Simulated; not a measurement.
Cell and atoms of amorphous B₃₀O₄₅:

```
CELL_PARAMETERS angstrom
      9.55307     0.00000     0.00000
      0.00000     9.55307     0.00000
      0.00000     0.00000     9.55307
ATOMIC_POSITIONS crystal
  B  0.13907 0.10889 0.00919
  B  0.28542 0.43835 0.16163
  B  0.40220 0.23061 0.81202
  B  0.04467 0.93417 0.57670
  B  0.81025 0.20674 0.61339
  B  0.19739 0.07424 0.75273
  B  0.86618 0.86463 0.10921
  B  0.44377 0.21697 0.41763
  B  0.58865 0.59671 0.16380
  B  0.33097 0.00182 0.40378
  B  0.17673 0.53604 0.91885
  B  0.48773 0.70881 0.96288
  B  0.47773 0.83897 0.56932
  B  0.14280 0.44633 0.40048
  B  0.72864 0.40639 0.05059
  B  0.93364 0.25163 0.01088
  B  0.08817 0.76394 0.01335
  B  0.79343 0.10731 0.86355
  B  0.69757 0.52970 0.38619
  B  0.72345 0.72031 0.57281
  B  0.46552 0.39622 0.62440
  B  0.20415 0.92287 0.18779
  B  0.43491 0.64092 0.72142
  B  0.88349 0.97225 0.34881
  B  0.68059 0.12769 0.40599
  B  0.11722 0.49740 0.66657
  B  0.95902 0.70451 0.65519
  B  0.88973 0.37393 0.42378
  B  0.48331 0.30415 0.04295
  B  0.65864 0.90718 0.95236
  O  0.40178 0.77117 0.67068
  O  0.48684 0.32792 0.74948
  O  0.18459 0.80279 0.11135
  O  0.95285 0.97339 0.47346
  O  0.24349 0.45466 0.29875
  O  0.62665 0.30634 0.02792
  O  0.12279 0.66872 0.91165
  O  0.61516 0.80816 0.54411
  O  0.18390 0.46203 0.79192
  O  0.31970 0.14612 0.39622
  O  0.17886 0.46143 0.54104
  O  0.45709 0.33325 0.49790
  O  0.69520 0.54187 0.08219
  O  0.95261 0.81292 0.00688
  O  0.17543 0.05368 0.13605
  O  0.26020 0.90896 0.31942
  O  0.99071 0.56703 0.67183
  O  0.55794 0.16502 0.34469
  O  0.21477 0.48346 0.04645
  O  0.90095 0.29431 0.54228
  O  0.00669 0.42363 0.35855
  O  0.82333 0.75631 0.66936
  O  0.42073 0.95003 0.50156
  O  0.31398 0.15389 0.72928
  O  0.43730 0.61579 0.86454
  O  0.46399 0.54035 0.62412
  O  0.12412 0.03711 0.63530
  O  0.69964 0.14402 0.54872
  O  0.15505 0.03742 0.88548
  O  0.86929 0.37790 0.03241
  O  0.07554 0.23954 0.01446
  O  0.83715 0.18945 0.75328
  O  0.06199 0.79830 0.62048
  O  0.40477 0.21826 0.95549
  O  0.85746 0.12986 0.98969
  O  0.54112 0.83325 0.91736
  O  0.72770 0.88300 0.07669
  O  0.59423 0.58817 0.30650
  O  0.77809 0.06544 0.32104
  O  0.74861 0.59816 0.50138
  O  0.92035 0.88098 0.24327
  O  0.48542 0.67428 0.10272
  O  0.41806 0.37780 0.14719
  O  0.76151 0.40342 0.35876
  O  0.69511 0.00455 0.85236
```

Methods: PBE-D3(BJ), scalar-relativistic without spin-orbit coupling; r2SCAN, scalar-relativistic without spin-orbit coupling; HSE06-D3(BJ), scalar-relativistic without spin-orbit coupling. Neutral PBE cell, which sets geometry, pressure and energy: sampling: a 2×2×2 Γ-centred mesh; Fermi-Dirac width 0.02 eV; no spin polarisation. Exact exchange is cut at the faces of this 10 Å cell, which leaves hybrid gaps a finite-size error.

A CHGNet melt-quench gave the starting glass, which DFT then relaxed. O atoms were pushed apart under 1.9 Å during the dynamics, to hinder bonds among them. The hot cell started wider than the set density and was brought back towards it in steps. It is the lowest in DFT energy of 2 quenches. It is a model cell: composition and starting density were chosen by hand, and all elements were melted together. The geometry includes D3(BJ) dispersion. Its density started from a set value of 2.08 and ended at 1.99 g/cm³. The simulated quench (nominally 81 K/ps over its main leg) is rapid and tends to freeze in more defects than a deposited or slowly cooled glass has. A cell of this size samples the disorder only roughly. The volume was free in the relaxation, at fixed shape.

### Question
Give the pressure, the energy against reference phases and the spacing of the highest filled and lowest empty levels.

### Answer

* **Pressure on a 2×2×2 Γ-centred mesh**: 0.01 GPa
* **Largest force and stress component on that mesh (the relaxation ran on the zone centre alone)**: 0.04 eV/Å and 2.1 GPa
* **Energy relative to B2O3 (P3_121) (lowest mix at this level among the phases computed, not always the ambient ones)**: 57 meV/atom
* **Gap on a 2×2×2 Γ-centred mesh (PBE)**: 5.88 eV
* **Gap at the zone centre (PBE)**: 6.00 eV
* **Gap at the zone centre (r2SCAN)**: 6.73 eV
* **Gap at the zone centre (HSE06)**: 7.92 eV
* **Distance between the nearest levels spread over more than a fifth of the atoms or a third of the atoms of their main element (six at least) (PBE, zone centre)**: 6.00 eV

### Question
At PBE and the zone centre, how localised are the states just below and above the Fermi level (participation number: the atoms over which a state spreads)?

### Answer
The highest filled state is spread over 15.3 atoms' worth, largest on O47, with weights by element (charge in smoothed Voronoi cells) O 0.94, B 0.06. The lowest empty state is spread over 28.4 atoms' worth, largest on B2, with weights by element (charge in smoothed Voronoi cells) B 0.68, O 0.32.

Cut-offs for bonds: B-B 1.97 Å, B-O 1.62 Å, O-O 1.58 Å. Two cations that share two anions don't count as bonded, nor two that share one unless they lie closer than B-B 1.80 Å.

Added carriers, by PBE-D3(BJ), scalar-relativistic without spin-orbit coupling on the zone centre alone. Charged cells keep the cell fixed and stand in a uniform background, with no image correction, at a width of 0.01 eV; where the count is odd the moment is locked at 1 μB, unless the neutral cell bore moments. Each starts from the undistorted neutral geometry alone. PBE's self-interaction favours spread-out carriers, so it can miss traps that a hybrid finds.

### Question
What happens at PBE when the cell takes an extra electron and the atoms relax?

### Answer
Relaxation lowers the charged cell by 0.80 eV. The largest moves are B20 0.47 Å, B23 0.43 Å, O70 0.37 Å, O55 0.33 Å. The level that holds the added charge spreads over 6.4 atoms' worth, most on B20 (weight 0.27): a partly localised carrier. No bond crosses its cut-off with a change of over 0.15 Å. Made neutral again at that geometry, the cell lies +2.18 eV from the neutral start.

### Question
What happens at PBE when the cell takes a hole and the atoms relax?

### Answer
Relaxation lowers the charged cell by 0.03 eV. The largest moves are O70 0.21 Å, B20 0.08 Å, O75 0.07 Å, O66 0.07 Å. The level that was emptied spreads over 27.3 atoms' worth, most on O61 (weight 0.07): a carrier spread over the cell. No bond crosses its cut-off with a change of over 0.15 Å. Made neutral again at that geometry, the cell lies +0.04 eV from the neutral start.
